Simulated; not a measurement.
Impurities on the B site of zinc-blende BP. The bounds on chemical potentials count only the phases computed here; "not settled" covers levels within 0.1 eV of a band edge and carriers that are partly localised.

The numbers are results of PBE, PAW (plane waves to 420 eV), not measurements. Cell and caveats: 64-site cell; 2×2×2 shifted k-points; host gap 1.25 eV; charged states image-corrected; no Hubbard U; finite-size errors of tenths of an eV; flagged in the runs: for all four defects a doubtful potential alignment.

```json
[
 {"impurity": "Zn", "neighbours in the neutral state (Å)": "P 2.18, P 2.18, P 2.19, P 2.21", "moment (μB)": "1.0", "E_f of the neutral state (eV; limit and bounding phases)": "–", "levels above the VBM (eV)": "not settled"},
 {"impurity": "Cr", "neighbours in the neutral state (Å)": "P 2.17, P 2.17, P 2.17, P 2.17", "moment (μB)": "1.0", "E_f of the neutral state (eV; limit and bounding phases)": "4.36 (B-rich, B6P (R-3m), CrB (I4_1/amd))", "levels above the VBM (eV)": "(+1/0) 0.51; (0/−1) 0.98"},
 {"impurity": "Be", "neighbours in the neutral state (Å)": "P 2.04, P 2.04, P 2.04, P 2.08", "moment (μB)": "fractional", "E_f of the neutral state (eV; limit and bounding phases)": "–", "levels above the VBM (eV)": "shallow acceptor"},
 {"impurity": "Mg", "neighbours in the neutral state (Å)": "P 2.28, P 2.29, P 2.29, P 2.29", "moment (μB)": "1.0", "E_f of the neutral state (eV; limit and bounding phases)": "–", "levels above the VBM (eV)": "not settled"}
]
```

Deep levels: Cr. Shallow donors: none. Shallow acceptors: Be. No level in the gap: none. Not decided here: Zn, Mg.
